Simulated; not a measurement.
Worked example: self-consistent single point of ZrO2 (I4mm, 3 atoms in the cell) in the unnamed code.

Level of theory: PBE (plane waves, PAW; the unnamed code).

The change in words: lattice scaled by 0.98; basis.ecutwfc: 420 eV → 1010 eV. Reference geometry:
```
ZrO2
1.0
    0.00000     2.55773     2.55773
    2.55773     0.00000     2.55773
    2.55773     2.55773     0.00000
Zr O
1 2
Direct
  0.00977   0.00977   0.99023
  0.25000   0.25000   0.25000
  0.75000   0.75000   0.75000
```

Reference input (self-consistent single point, DFT, PBE, plane waves, default PAW files): basis.ecutwfc = 420 eV; kpoints.mp_grid.grid = 8 8 8; hamiltonian.xc = pbe; hamiltonian.pseudopotentials = {kind: paw} (the program's default PAW files); scf.occupations.method = fermi_dirac; scf.occupations.width = 0.01 eV. This run's input differs from it in these lines:

Unnamed-code input:
```diff
@@ -3,5 +3,5 @@
   lattice:
-    - [0.000000, 2.557725, 2.557725]
-    - [2.557725, 0.000000, 2.557725]
-    - [2.557725, 2.557725, 0.000000]
+    - [0.000000, 2.506570, 2.506570]
+    - [2.506570, 0.000000, 2.506570]
+    - [2.506570, 2.506570, 0.000000]
   atoms:
@@ -11,3 +11,3 @@
 basis:
-  ecutwfc: 420.0
+  ecutwfc: 1010.0
 kpoints:
```

Output, abridged:

```
SCF iter   1: F=—  HF=-5323.730247 eV  |F-HF|=—  |Δ(HF+E_count)|=         —  Δρ=2.43e-3  dr2=1.02e-3  ethr=1.77e-3  ⟨swp⟩=6.1  Hψ=4682  notcnv=0
all-band conjugate gradients solve this SCF's bands
preconditioner: auto → none
SCF iter   2: F=—  HF=-5323.729940 eV  |F-HF|=—  |Δ(HF+E_count)|=   3.07e-4  Δρ=1.49e-3  dr2=5.06e-4  ethr=4.27e-6  ⟨swp⟩=2.2  Hψ=2372  notcnv=0
SCF iter   3: F=—  HF=-5323.729852 eV  |F-HF|=—  |Δ(HF+E_count)|=   8.80e-5  Δρ=6.61e-4  dr2=2.38e-5  ethr=2.11e-6  ⟨swp⟩=2.0  Hψ=1552  notcnv=0
SCF iter   4: F=—  HF=-5323.729903 eV  |F-HF|=—  |Δ(HF+E_count)|=   5.11e-5  Δρ=1.42e-4  dr2=1.27e-6  ethr=9.93e-8  ⟨swp⟩=2.0  Hψ=1747  notcnv=0
iter 5 did not close the SCF: its close was put off for the readings that it lacked (scf_convergence_deferred on its scf_iter line)
SCF iter   5: F=-5323.729907 eV  HF=-5323.729907 eV  |F-HF|=1.08e-7  |Δ(HF+E_count)|=   4.02e-6  Δρ=1.98e-5  dr2=3.24e-8  ethr=5.28e-9  ⟨swp⟩=2.0  Hψ=1652  notcnv=0
SCF iter   6: F=-5323.729907 eV  HF=-5323.729907 eV  |F-HF|=5.21e-9  |Δ(HF+E_count)|=   1.18e-7  Δρ=4.05e-6  dr2=1.11e-9  ethr=1.35e-10  ⟨swp⟩=2.9  Hψ=3634  notcnv=0
SCF 1 converged in 6 iterations: F = -5323.729907 eV  dr2 = 1.11e-9
Free energy (F): -5323.729907 eV
Internal energy: -5323.729907 eV  (E = F + TS)
E sigma→0 (E₀):  -5323.729907 eV
Fermi energy:    14.662172 eV
--- Forces (eV/Å), atoms counted from 1 ---
  atom   1  Zr     0.00000000     0.00000000    -0.35442268
  atom   2  O     -0.00000000    -0.00000000     0.17721134
  atom   3  O     -0.00000000     0.00000000     0.17721134
--- Stress (GPa, compression-positive) ---
       16.649052       0.000000       0.000000
        0.000000      16.649052       0.000000
        0.000000       0.000000      16.554739
  P = ⅓ Tr σ = 16.6176 GPa (166.176 kbar)
  The stress holds the Pulay correction. Without it, at fixed plane waves, as pw.x and ABINIT print it: P = 16.6125 GPa
```

The run converged in 6 iterations. Against the reference run the free energy goes up by 28.4 meV/atom, the pressure goes from 0.31 to 16.62 GPa, the largest force goes from 0.216 to 0.354 eV/Å and the gap on the mesh goes from 3.310 to 3.476 eV.

The starting cell has typed, rounded lattice constants, without a prior relaxation at this level. Its lattice was rescaled by up to half a per cent. One atom was moved a little off its site on purpose. For this run, on top of that: lattice scaled by 0.98. The unnamed code's pressure includes its estimate of the finite-basis (Pulay) stress.
